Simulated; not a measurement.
```xyz
18
Lattice="4.2368 0.0000 0.0000 -2.1184 3.6692 0.0000 0.0000 0.0000 32.5837" Properties=species:S:1:pos:R:3 pbc="T T T"
Hg     0.0000     0.0000     0.0720
S      0.0000     0.0000     2.6327
Hg     0.0000     2.4461     3.5192
S      0.0000     2.4461     6.0991
Hg     2.1184     1.2231     6.9800
S      2.1184     1.2231     9.5624
Hg     0.0000     0.0000    10.4403
S      0.0000     0.0000    13.0252
Hg     0.0000     2.4461    13.9018
Se     0.0000     2.4461    16.5948
Hg     2.1184     1.2231    17.6639
Se     2.1184     1.2231    20.3366
Hg     0.0000     0.0000    21.4124
Se     0.0000     0.0000    24.0828
Hg     0.0000     2.4461    25.1620
Se     0.0000     2.4461    27.8302
Hg     2.1184     1.2231    28.9100
Se     2.1184     1.2231    31.5769
```

Level of theory: PBE (plane waves to 420 eV, PAW). No spin–orbit coupling; with elements this heavy it can move edges by tenths of an eV. Its k-point mesh 9×9×1, Fermi–Dirac width 0.01 eV.

This cell holds two materials in layers. Name them, and give its gap.

A (111) superlattice of 4 double layers of HgS and 5 of HgSe (both in the zinc blende type), in-plane lattice that of HgS; the cell holds Hg9S4Se5 (HgS held in this type, which need not be the stable form).
| Quantity | Result |
|---|---|
| strain of bulk HgSe held on this lattice, in plane and along the normal | -4.29 %, then +3.69 % |
| PBE gap of the superlattice over the mesh and listed points off it | under 0.05 eV |
| slope of the mean potential energy in HgS | +1.1 MV/cm × e |
| slope of the mean potential energy in HgSe | -0.7 MV/cm × e |
